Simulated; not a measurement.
**YSi (model structure, started from the NbAs type, I4₁/amd, No. 141, 4 atoms in the cell): properties by level of theory**

| level (code) | equilibrium lattice constant a (Å) | lattice parameter c (Å) | formation enthalpy (eV/atom) |
|---|---|---|---|
| PBE | (withheld) | 10.315 | -0.544 |
| PBEsol | 4.098 | 10.117 | -0.607 |
| PBE-D3(BJ) | 4.096 | 10.109 | -0.612 |

### Question
Some entries are withheld; supply them.

### Answer

- PBE, equilibrium lattice constant a (Å): 4.138

The program's density-functional and Hartree–Fock values are scalar-relativistic unless marked +SOC, with PAW data made under PBE.

Static lattice: no zero-point or thermal effects.

A model structure was made by putting elements into a prototype or built by hand; it is no filed structure, need not be a known phase, and can be a saddle point held by its symmetry.
